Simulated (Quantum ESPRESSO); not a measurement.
## Worked example: self-consistent single point of SnSO₄ (P-1, 24 atoms in the cell) in Quantum ESPRESSO

Computed with PBEsol, GBRV 1.5 ultrasoft (PBESOL) pseudopotentials (plane waves; Quantum ESPRESSO).

Input:

```fortran
&control
    calculation = 'scf'
    prefix = 'SnSO4'
    outdir = './work'
    pseudo_dir = './'
    verbosity = 'high'
    tprnfor = .true.
    tstress = .true.
/
&system
    ibrav = 0
    nat = 24
    ntyp = 3
    ecutwfc = 40
    ecutrho = 200
    occupations = 'smearing'
    smearing = 'fd'
    degauss = 0.0036749
/
&electrons
    conv_thr = 1.0d-10
    mixing_beta = 0.5
/
ATOMIC_SPECIES
Sn   118.7100  sn_pbesol_v1.4.uspp.F.UPF
S     32.0600  s_pbesol_v1.4.uspp.F.UPF
O     15.9990  o_pbesol_v1.2.uspp.F.UPF
ATOMIC_POSITIONS crystal
Sn    0.2898200000    0.2748300000    0.1428600000
Sn    0.7101800000    0.7251700000    0.8571400000
Sn    0.3042300000    0.2991500000    0.6369600000
Sn    0.6957700000    0.7008500000    0.3630400000
S     0.2125400000    0.7718100000    0.0822800000
S     0.7874600000    0.2281900000    0.9177200000
S     0.7506500000    0.1857000000    0.4079500000
S     0.2493500000    0.8143000000    0.5920500000
O     0.1520700000    0.7387400000    0.7028900000
O     0.8479300000    0.2612600000    0.2971100000
O     0.3136400000    0.9693400000    0.1153700000
O     0.6863600000    0.0306600000    0.8846300000
O     0.4655600000    0.7035200000    0.5389800000
O     0.5344400000    0.2964800000    0.4610200000
O     0.9556000000    0.1959000000    0.5093600000
O     0.0444000000    0.8041000000    0.4906400000
O     0.3555000000    0.6832500000    0.9717700000
O     0.6445000000    0.3167500000    0.0282300000
O     0.7593100000    0.3241800000    0.8080400000
O     0.2406900000    0.6758200000    0.1919600000
O     0.3647000000    0.0093600000    0.6293900000
O     0.6353000000    0.9906400000    0.3706100000
O     0.0729600000    0.2434000000    0.9561600000
O     0.9270400000    0.7566000000    0.0438400000
K_POINTS automatic
3 2 2  0 0 0
CELL_PARAMETERS angstrom
   5.2012210000     0.0000000000     0.0000000000
  -0.7402570000     7.4312460000     0.0000000000
  -0.1874610000    -1.7414790000    10.6073240000
```

The program printed (abridged):

```
     Message from routine setup:
     using ibrav=0 with symmetry is DISCOURAGED, use correct ibrav instead
     G-vector sticks info
     --------------------
     sticks:   dense  smooth     PW     G-vecs:    dense   smooth      PW
     Sum        2191    1755    489               132129    94607   13901

     bravais-lattice index     =            0
     lattice parameter (alat)  =       9.8289  a.u.
     unit-cell volume          =    2766.7466 (a.u.)^3
     number of atoms/cell      =           24
     number of atomic types    =            3
     number of electrons       =       176.00
     number of Kohn-Sham states=          106
     kinetic-energy cutoff     =      40.0000  Ry
     charge density cutoff     =     200.0000  Ry
     scf convergence threshold =      1.0E-10
     mixing beta               =       0.5000
     number of iterations used =            8  plain     mixing
     Exchange-correlation= SLA  PW   PSX  PSC
                           (   1   4  10   8   0   0   0)

     crystal axes: (cart. coord. in units of alat)
               a(1) = (   1.000000   0.000000   0.000000 )
               a(2) = (  -0.142324   1.428750   0.000000 )
               a(3) = (  -0.036042  -0.334821   2.039391 )

     reciprocal axes: (cart. coord. in units 2 pi/alat)
               b(1) = (  1.000000  0.099614  0.034027 )
               b(2) = ( -0.000000  0.699912  0.114910 )
               b(3) = (  0.000000 -0.000000  0.490342 )

     ./sn_pbesol_v1.4.uspp.F.UPF
     Pseudo is Ultrasoft + core correction, Zval = 14.0
     Using radial grid of  891 points,  6 beta functions with:
     Q(r) pseudized with  8 coefficients,  rinner =    1.350   1.350   1.350
                                                       1.350   1.350

     ./s_pbesol_v1.4.uspp.F.UPF
     Pseudo is Ultrasoft + core correction, Zval =  6.0
     Using radial grid of  907 points,  6 beta functions with:
   [... lines left out ...]
        22        O      tau(  22) = (  0.6353000  0.9906400  0.3706100  )
        23        O      tau(  23) = (  0.0729600  0.2434000  0.9561600  )
        24        O      tau(  24) = (  0.9270400  0.7566000  0.0438400  )

     number of k points=     8  Fermi-Dirac smearing, width (Ry)=  0.0037
                       cart. coord. in units 2pi/alat
        k(    1) = (   0.0000000   0.0000000   0.0000000), wk =   0.1666667
        k(    2) = (   0.0000000   0.0000000  -0.2451712), wk =   0.1666667
        k(    3) = (   0.0000000  -0.3499562  -0.0574548), wk =   0.1666667
        k(    4) = (   0.0000000  -0.3499562  -0.3026260), wk =   0.1666667
        k(    5) = (   0.3333333   0.0332047   0.0113424), wk =   0.3333333
        k(    6) = (   0.3333333   0.0332047  -0.2338288), wk =   0.3333333
        k(    7) = (   0.3333333  -0.3167515  -0.0461124), wk =   0.3333333
        k(    8) = (   0.3333333  -0.3167515  -0.2912836), wk =   0.3333333

     Dense  grid:   132129 G-vectors     FFT dimensions: (  45,  64,  96)

     Smooth grid:    94607 G-vectors     FFT dimensions: (  40,  60,  81)

     Initial potential from superposition of free atoms

     starting charge     171.9997, renormalised to     176.0000
     Self-consistent Calculation

     iteration #  1     ecut=    40.00 Ry     beta= 0.50
     Davidson diagonalization with overlap

---- Real-time Memory Report at c_bands before calling an iterative solver
           473 MiB given to the printing process from OS
           330 MiB allocation reported by mallinfo(arena+hblkhd)
------------------
     ethr =  1.00E-02,  avg # of iterations =  4.8

     total energy              =   -1245.62167722 Ry
     estimated scf accuracy    <       4.90349893 Ry

     iteration #  2     ecut=    40.00 Ry     beta= 0.50
     Davidson diagonalization with overlap

---- Real-time Memory Report at c_bands before calling an iterative solver
           733 MiB given to the printing process from OS
           361 MiB allocation reported by mallinfo(arena+hblkhd)
------------------
     ethr =  2.79E-03,  avg # of iterations =  3.0

     total energy              =   -1247.27153671 Ry
     estimated scf accuracy    <       1.06755268 Ry

     iteration #  3     ecut=    40.00 Ry     beta= 0.50
   [... lines left out ...]
------------------
     ethr =  6.07E-04,  avg # of iterations =  2.0

     total energy              =   -1247.39517072 Ry
     estimated scf accuracy    <       0.07985280 Ry

   [... 11 blocks of this kind left out ...]

     iteration # 15     ecut=    40.00 Ry     beta= 0.50
     Davidson diagonalization with overlap

---- Real-time Memory Report at c_bands before calling an iterative solver
           756 MiB given to the printing process from OS
           385 MiB allocation reported by mallinfo(arena+hblkhd)
------------------
     ethr =  3.86E-13,  avg # of iterations =  2.0

     total energy              =   -1247.42780351 Ry
     estimated scf accuracy    <          1.4E-10 Ry

     iteration # 16     ecut=    40.00 Ry     beta= 0.50
     Davidson diagonalization with overlap

---- Real-time Memory Report at c_bands before calling an iterative solver
           756 MiB given to the printing process from OS
           385 MiB allocation reported by mallinfo(arena+hblkhd)
------------------
     ethr =  1.00E-13,  avg # of iterations =  3.4
     End of self-consistent calculation

          k = 0.0000 0.0000 0.0000 ( 11827 PWs)   bands (ev):

   -19.9243 -19.8701 -19.7559 -19.7253 -17.2450 -17.2222 -17.2144 -17.1350
   -17.0689 -17.0639 -17.0496 -17.0490 -17.0483 -17.0422 -17.0418 -16.9979
   -16.9974 -16.9417 -16.8976 -16.8967 -16.8783 -16.8727 -16.8476 -16.8472
   -15.8608 -15.7743 -15.6949 -15.6500 -15.6328 -15.5999 -15.5461 -15.5321
   -15.5097 -15.4977 -15.4027 -15.4010  -7.2248  -6.8769  -6.2063  -6.0587
    -4.9922  -4.8223  -3.7339  -3.7237  -3.6488  -3.5218  -3.4946  -3.4114
    -3.1244  -2.9731  -2.9644  -2.9455  -1.3513  -1.1718  -0.7191  -0.7120
    -0.6005  -0.4489  -0.3148  -0.2368  -0.1728  -0.0581  -0.0427   0.1502
     0.1782   0.1838   0.3319   0.4140   0.4967   0.5384   0.6356   0.7086
     0.7468   1.2085   1.6101   1.7788   1.9147   1.9568   2.0720   2.0805
     2.1580   2.1922   2.2277   2.3569   2.4643   2.5419   2.6436   3.0217
     7.1626   7.2667   7.5193   7.6253   7.8100   8.1656   8.2158   8.3916
     8.4685   8.5059   8.9871   9.1153  10.4048  11.0094  11.0182  11.3304
    11.4613  11.6183

     occupation numbers
     1.0000   1.0000   1.0000   1.0000   1.0000   1.0000   1.0000   1.0000
     1.0000   1.0000   1.0000   1.0000   1.0000   1.0000   1.0000   1.0000
     1.0000   1.0000   1.0000   1.0000   1.0000   1.0000   1.0000   1.0000
     1.0000   1.0000   1.0000   1.0000   1.0000   1.0000   1.0000   1.0000
     1.0000   1.0000   1.0000   1.0000   1.0000   1.0000   1.0000   1.0000
     1.0000   1.0000   1.0000   1.0000   1.0000   1.0000   1.0000   1.0000
     1.0000   1.0000   1.0000   1.0000   1.0000   1.0000   1.0000   1.0000
     1.0000   1.0000   1.0000   1.0000   1.0000   1.0000   1.0000   1.0000
     1.0000   1.0000   1.0000   1.0000   1.0000   1.0000   1.0000   1.0000
     1.0000   1.0000   1.0000   1.0000   1.0000   1.0000   1.0000   1.0000
     1.0000   1.0000   1.0000   1.0000   1.0000   1.0000   1.0000   1.0000
     0.0000   0.0000   0.0000   0.0000   0.0000   0.0000   0.0000   0.0000
     0.0000   0.0000   0.0000   0.0000   0.0000   0.0000   0.0000   0.0000
     0.0000   0.0000

   [... lines left out ...]
     the Fermi energy is     5.0629 ev
!    total energy              =   -1247.42780351 Ry
   [... lines left out ...]
     atom   12 type  3   force =     0.00544547    0.01337280    0.00442787
     atom   13 type  3   force =    -0.01147427    0.00957785    0.00034903
     atom   14 type  3   force =     0.01147427   -0.00957785   -0.00034903
     atom   15 type  3   force =    -0.00968825    0.00320740   -0.01031724
     atom   16 type  3   force =     0.00968825   -0.00320740    0.01031724
     atom   17 type  3   force =    -0.00638082    0.00859278    0.01140425
     atom   18 type  3   force =     0.00638082   -0.00859278   -0.01140425
     atom   19 type  3   force =     0.00318975   -0.01356284    0.01690770
     atom   20 type  3   force =    -0.00318975    0.01356284   -0.01690770
     atom   21 type  3   force =    -0.00774519   -0.00923931   -0.00545283
     atom   22 type  3   force =     0.00774519    0.00923931    0.00545283
     atom   23 type  3   force =    -0.01850626   -0.00171506    0.00080571
     atom   24 type  3   force =     0.01850626    0.00171506   -0.00080571

     Total force =     0.079485     Total SCF correction =     0.000014

          total   stress  (Ry/bohr**3)                   (kbar)     P=      -41.08
  -0.00028389   0.00000329  -0.00000781          -41.76        0.48       -1.15
   0.00000329  -0.00027857   0.00000208            0.48      -40.98        0.31
  -0.00000781   0.00000208  -0.00027537           -1.15        0.31      -40.51

   JOB DONE.
```

The run converged in 16 iterations.

The starting cell comes from a database of computed structures (which also holds hypothetical and non-ambient phases and stackings), without a prior relaxation at this level. Its lattice was rescaled by a random factor within 2.5 % of one. With a pressure of about -4 GPa the cell is away from its equilibrium volume at this level.

Cost on one core of a shared machine: roughly 10 min.
